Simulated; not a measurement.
**Pressure series in Ti3Hg**

The parent structure is Ti3Hg in the A15 (Cr3Si type) structure (space group Pm-3n, No. 223; a = 5.120 Å).

Cell and atoms are relaxed at each pressure.

The values are results of DFT with PBEsol, PAW potentials and a 420 eV plane-wave cutoff, without spin-orbit coupling, not measurements.

```csv
P (GPa),V (Å³/atom)
-2.01,17.049
-1.01,16.913
0.30,16.743
0.70,16.693
1.49,16.597
3.00,16.420
5.00,16.201
7.50,15.947
10.00,15.712
```

A third-order Birch–Murnaghan fit to these points gives V₀ = 16.78 Å³/atom, B₀ = 132 GPa and B₀′ = 4.3. At pressure 10 GPa the volume is 93.6 % of V₀.

Load acts through the strain it causes; cell and atoms are relaxed under it. Stability against distortions was not tested. Competing high-pressure phases were not computed. All final runs are without spin polarisation.
